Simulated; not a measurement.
Starting structure for the (221) surface of silicon in its 1x1 cell, relaxed from an ideal cut (the real face may reconstruct), outermost plane spacing 0.46 Å in the ideal cut.

```xyz
26
Lattice="3.8679 0.0000 0.0000 0.0000 11.6036 0.0000 0.0000 0.0000 27.5000" Properties=species:S:1:pos:R:3 pbc="T T T"
Si     0.0000     7.0911     8.0521
Si     1.9339     8.3804     8.5079
Si     1.9339     3.8679     8.9638
Si     0.0000     5.1572     9.4196
Si     0.0000     0.6446     9.8754
Si     1.9339     1.9339    10.3313
Si     1.9339     9.0250    10.7871
Si     0.0000    10.3143    11.2429
Si     0.0000     5.8018    11.6987
Si     1.9339     7.0911    12.1546
Si     1.9339     2.5786    12.6104
Si     0.0000     3.8679    13.0662
Si     0.0000    10.9590    13.5221
Si     1.9339     0.6446    13.9779
Si     1.9339     7.7357    14.4338
Si     0.0000     9.0250    14.8896
Si     0.0000     4.5125    15.3454
Si     1.9339     5.8018    15.8013
Si     1.9339     1.2893    16.2571
Si     0.0000     2.5786    16.7129
Si     0.0000     9.6697    17.1687
Si     1.9339    10.9590    17.6246
Si     1.9339     6.4465    18.0804
Si     0.0000     7.7357    18.5362
Si     0.0000     3.2232    18.9921
Si     1.9339     4.5125    19.4479
```

Computed with PBE (plane waves to 420 eV, PAW).

Slab: 26 atoms, 11.4 Å thick at the start; k 7x3x1, smearing 0.025 eV, dipole-corrected; all atoms relaxed; held to the start's symmetry, so lower structures may exist; no spin (no spin-polarised run to compare, though such a face may carry moments), no spin-orbit, no U.

Q: Which atoms move most when this structure relaxes, how far, and what energy is gained?

A: the energy falls by 1.29 eV. Moves over a fifth of the largest (Å, atoms counted from 1):

```tsv
atom	Δx	Δy	Δz
Si1	0.00	0.01	0.84
Si26	0.00	-0.01	-0.84
Si5	0.00	0.06	0.50
Si22	0.00	-0.06	-0.50
Si3	0.00	-0.16	-0.33
Si24	0.00	0.16	0.33
Si4	0.00	-0.30	-0.08
Si23	0.00	0.30	0.08
```

Path of the relaxation:

| step | E − E_final (eV) | largest force component (eV/Å) |
|---|---|---|
| 1 | 1.287 | 0.903 |
| 3 | 0.739 | 0.451 |
| 4 | 0.525 | 0.576 |
| 6 | 0.205 | 0.461 |
| 7 | 0.080 | 0.243 |
| 9 | 0.011 | 0.205 |
| 10 | 0.004 | 0.054 |
| 13 | 0.000 | 0.014 |
